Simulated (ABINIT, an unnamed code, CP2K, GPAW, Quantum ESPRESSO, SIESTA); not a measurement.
# Code comparison for K₂S (Fm-3m, 3 atoms in the cell)

Relaxation of cell and atoms.

```xyz
3
Lattice="0.0000 3.7985 3.7985 3.7985 0.0000 3.7985 3.7985 3.7985 0.0000" Properties=species:S:1:pos:R:3 pbc="T T T"
K      5.6978     5.6978     5.6978
K      1.8993     1.8993     1.8993
S      0.0000     0.0000     0.0000
```

Shared settings, as the unnamed code writes them: kpoints.mp_grid.grid = 5 5 5; scf.occupations.method = fermi_dirac; scf.occupations.width = 0.01 eV. Potentials and cutoffs stand in the table.

```json
[
 {"code": "CP2K", "model": "PBE, GPW, DZVP-MOLOPT-SR-GTH basis, GTH-PBE potentials (GTH_POTENTIALS)", "final volume (Å³/atom)": "34.74", "gap on the mesh (eV)": "2.380", "cutoff": "grid 500 Ry"},
 {"code": "ABINIT", "model": "PBE, PAW (JTH v2.0 PBE PAW)", "final volume (Å³/atom)": "34.68", "gap on the mesh (eV)": "2.325", "cutoff": "21 Ha"},
 {"code": "unnamed code", "model": "PBE, PAW files", "final volume (Å³/atom)": "34.55", "gap on the mesh (eV)": "2.336", "cutoff": "default"},
 {"code": "Quantum ESPRESSO", "model": "PBE, PSlibrary PAW (PBE) pseudopotentials", "final volume (Å³/atom)": "34.46", "gap on the mesh (eV)": "2.343", "cutoff": "50 Ry"},
 {"code": "GPAW", "model": "PBE, GPAW PAW datasets PBE (gpaw-data 1.0.1)", "final volume (Å³/atom)": "34.46", "gap on the mesh (eV)": "2.345", "cutoff": "600 eV"},
 {"code": "SIESTA", "model": "GGA PBE, numerical atomic orbitals DZP, PseudoDojo PBE standard norm-conserving potentials (rewritten from UPF to PSML)", "final volume (Å³/atom)": "34.21", "gap on the mesh (eV)": "2.101", "cutoff": "grid 300 Ry"}
]
```

Gaps are read on the mesh.

The spread over the programs that give each value: final volume within 0.53 Å³/atom; gap on the mesh within 0.279 eV.

CP2K and SIESTA use small atom-centred bases, whose incompleteness enters pressures, forces and empty levels differently from a plane-wave cutoff. The programs treat the finite-basis stress differently while the cell relaxes: the unnamed code adds an estimate of it, ABINIT smooths its cutoff (ecutsm).

The starting cell comes from a database of computed structures (which also holds hypothetical and non-ambient phases and stackings), without a prior relaxation at this level. Its lattice was rescaled by a random factor within 2.5 % of one.

Keys are those of the unnamed code.
